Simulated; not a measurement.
Take AgI in the rock salt structure (space group Fm-3m, No. 225; a = 6.031 Å; a model cell, its experimental status unchecked) as the base. Axes: x, y, z lie along the cube axes.

Now apply this change: tensor shear ε_yz = +0.30 % (engineering shear γ = 0.0060), atoms relaxed at fixed cell.

Levels (PAW): PBE-D3(BJ) (420 eV, no spin-orbit coupling); HSE06 (420 eV, spin-orbit coupling left out); PBE+SOC (420 eV, with spin-orbit coupling).

One geometry, relaxed with PBE-D3(BJ), under each level:

```json
[
 {"level": "PBE-D3(BJ)", "band gap": "0.55 eV", "lowest conduction level above the VBM at special points": "X 0.55 eV; T 0.55 eV; Γ 1.05 eV", "electron mass": "0.44 mₑ along k, 0.22 mₑ across (at X)", "hole mass": "–"},
 {"level": "HSE06", "band gap": "___", "lowest conduction level above the VBM at special points": "___", "electron mass": "–", "hole mass": "–"},
 {"level": "PBE+SOC", "band gap": "0.31 eV", "lowest conduction level above the VBM at special points": "X 0.31 eV; T 0.31 eV; Γ 0.82 eV; U₀ 1.79 eV", "electron mass": "0.44 mₑ along k, 0.22 mₑ across (at X)", "hole mass": "0.96 mₑ along k, 0.26 mₑ across (at S)"}
]
```

Problem. Give the withheld HSE06 results.

Solution. 
- HSE06, band gap: 1.67 eV
- HSE06, lowest conduction level above the VBM at special points: X 1.67 eV; T 1.67 eV; Γ 2.24 eV

Single points use the geometry relaxed with PBE-D3(BJ). HSE06 gaps are upper bounds (no full band path). The spin-orbit shifts are approximate. Spin-orbit coupling, missing from the scalar runs, can matter with I. The cells carry an imposed strain or load. Masses are band curvatures over ±0.01 Å⁻¹ around the edge. Along k means along the line from Γ to the band edge. Stability against distortions was not tested. The base started in Pnma and relaxed to Fm-3m at this level. This is not the structure that AgI has at room temperature and ambient pressure. k-point labels follow each cell's own Brillouin zone.
